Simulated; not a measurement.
Ta2N (P-31m, No. 162; cell taken from a computed entry), treated with PBE-D3(BJ) (plane waves, PAW).

Numerical settings: plane-wave cutoff 500 eV, scalar-relativistic PAW data made under PBE.

Computed at the level's own relaxed cell.

What does this level give for the equilibrium volume per atom, equilibrium lattice constant a and lattice parameter c?


* **equilibrium volume per atom**: 13.16 Å³/atom
* **equilibrium lattice constant a**: 5.273 Å
* **lattice parameter c**: 4.921 Å

Note: the relaxation could not lower the start's symmetry, so the cell can be a saddle point above a distorted one.

Spin–orbit coupling is not included.

Computed values are for the static lattice.

The result took around 8 core-minutes (rough).
